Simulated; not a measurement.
Time series of an NVE run of Al3Sc (Cu3Au type, fully ordered), cell Sc8Al24, begun in the crystal structure [in the run: it stayed crystalline; density 2.98 g/cm³]. Calculation: PBE (plane waves, PAW). Free energies are counted from the first row's. On the run's last frame a denser k-mesh moved the forces by 0.023 eV/Å rms, the static pressure by -0.08 GPa and the free energy by 9 meV/atom, which is about how far such values are converged.

```
t (fs)  F − F0 (eV)  E_kin (eV)  P (GPa)
------  -----------  ----------  -------
0.0           0.000       1.061     0.12
126.0        -0.282       1.343     0.01
252.0        -0.285       1.346    -0.02
378.0         0.032       1.029     0.15
504.0        -0.444       1.504    -0.06
630.0        -0.206       1.266     0.05
756.0        -0.098       1.158     0.09
882.0        -0.228       1.288     0.04
1008.0       -0.136       1.196     0.06
1134.0       -0.398       1.458    -0.04
1260.0       -0.405       1.465    -0.07
1386.0        0.130       0.931     0.18
1512.0       -0.199       1.259     0.06
1638.0       -0.515       1.574    -0.13
1764.0       -0.019       1.079     0.13
1890.0        0.153       0.908     0.21
2016.0       -0.330       1.390    -0.03
2142.0       -0.372       1.431    -0.04
2268.0       -0.085       1.145     0.10
2394.0        0.012       1.049     0.14
2520.0       -0.096       1.157     0.13
2646.0       -0.023       1.083     0.14
2772.0       -0.102       1.162     0.10
2898.0       -0.262       1.321     0.01
3024.0       -0.123       1.184     0.06
3150.0       -0.164       1.224     0.08
3276.0       -0.309       1.369    -0.03
3402.0       -0.274       1.334    -0.03
3528.0       -0.055       1.115     0.11
3654.0       -0.179       1.239     0.06
3780.0       -0.334       1.393    -0.03
```

**Question.** Estimate the mean temperature and pressure of the run and judge its energy conservation.

**Answer.** With 3N − 3 = 93 degrees of freedom, T = 2⟨E_kin⟩/((3N − 3)k_B) = 308 K over all steps; mean pressure 0.05 GPa; F + E_kin drifts by -0.01 meV/atom per ps, negligible against the kinetic energy of 40 meV/atom.
